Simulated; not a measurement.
# NaHF2: pressure series

Consider NaHF$_{2}$ (space group R-3m, No. 166; a = 3.427 Å, c = 13.714 Å (hexagonal axes)).

Cell and atoms are relaxed at each pressure.

Calculations: r2SCAN, PAW, 500 eV (no spin-orbit coupling), earlier PAW set.

Notes on the quantities. enthalpy: H = E + PV relative to the base's energy.

| variant | band gap | electron mass | lattice parameter a | smallest direct gap | enthalpy |
|---|---|---|---|---|---|
| base | 7.82 eV | 0.62 mₑ (at Γ) | 3.427 Å | 7.89 eV | – |
| pressure −2 GPa | 7.58 eV | 0.63 mₑ (at Γ) | 3.538 Å | 7.64 eV | -0.15 eV/atom |
| pressure −1 GPa | 7.71 eV | 0.63 mₑ (at Γ) | 3.478 Å | 7.77 eV | -0.07 eV/atom |
| pressure 0.3 GPa | 7.85 eV | 0.62 mₑ (at Γ) | 3.413 Å | 7.93 eV | +0.02 eV/atom |
| pressure 0.7 GPa | 7.89 eV | 0.62 mₑ (at Γ) | 3.395 Å | 7.97 eV | +0.05 eV/atom |
| pressure 1.5 GPa | 7.96 eV | 0.62 mₑ (at Γ) | 3.361 Å | 8.06 eV | +0.11 eV/atom |
| pressure 3 GPa | 8.09 eV | 0.61 mₑ (at Γ) | 3.305 Å | 8.21 eV | +0.21 eV/atom |
| pressure 5 GPa | 8.24 eV | 0.61 mₑ (at Γ) | 3.239 Å | 8.40 eV | +0.34 eV/atom |
| pressure 7.5 GPa | ? | 0.61 mₑ (at Γ) | ? | ? | +0.50 eV/atom |
| pressure 10 GPa | 8.56 eV | 0.60 mₑ (at Γ) | 3.105 Å | 8.80 eV | +0.65 eV/atom |

Q: What belongs in the blanks?

A: 
- pressure 7.5 GPa, band gap: 8.41 eV
- pressure 7.5 GPa, lattice parameter a: 3.167 Å
- pressure 7.5 GPa, smallest direct gap: 8.62 eV

Load acts through the strain it causes; cell and atoms are relaxed under it. Masses are band curvatures over ±0.01 Å⁻¹ around the edge. Stability against distortions was not tested. Competing high-pressure phases were not computed.
